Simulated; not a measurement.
**Response to strain in HfSi2**

The parent structure is HfSi₂ (space group Cmcm, No. 63).

```
HfSi2
1.0
    1.84139    -7.29901     0.00000
    1.84139     7.29901     0.00000
    0.00000     0.00000     3.65821
Si Hf
4 2
Direct
  0.94568   0.05432   0.75000
  0.05432   0.94568   0.25000
  0.24976   0.75024   0.75000
  0.75024   0.24976   0.25000
  0.60551   0.39449   0.75000
  0.39449   0.60551   0.25000
```

Cartesian axes are those of the cell as printed.

Strains are applied to the cell and any free atomic positions relax; under biaxial strain the out-of-plane vector relaxes too.

Calculations: PBE (plane waves to 420 eV, PAW, scalar-relativistic without spin-orbit coupling).

Candidates:
(a) uniaxial strain ε_zz = +1.77 %
(b) tensor shear ε_xz = +2.42 %
(c) uniaxial strain ε_xx = +0.65 %
(d) biaxial strain +2.12 %, plane normal [001], relaxed out of plane
(e) biaxial strain +4.68 %, plane normal [001], relaxed out of plane

Notes on the quantities. energy relative to the base: free energy F.

Order them by energy relative to the base, highest first.

(e) biaxial strain +4.68 %, plane normal [001], relaxed out of plane (+47 meV/atom), (b) tensor shear ε_xz = +2.42 % (+15 meV/atom), (d) biaxial strain +2.12 %, plane normal [001], relaxed out of plane (+10 meV/atom), (a) uniaxial strain ε_zz = +1.77 % (+4.2 meV/atom), (c) uniaxial strain ε_xx = +0.65 % (+0.5 meV/atom)

Without a gap, meshes like the base's 13×13×13 leave anisotropic stresses uncertain by several tenths of a GPa, and small strain energies with them. No phonon test of stability was made. All final runs are without spin polarisation.

The program is an electronic-structure code.
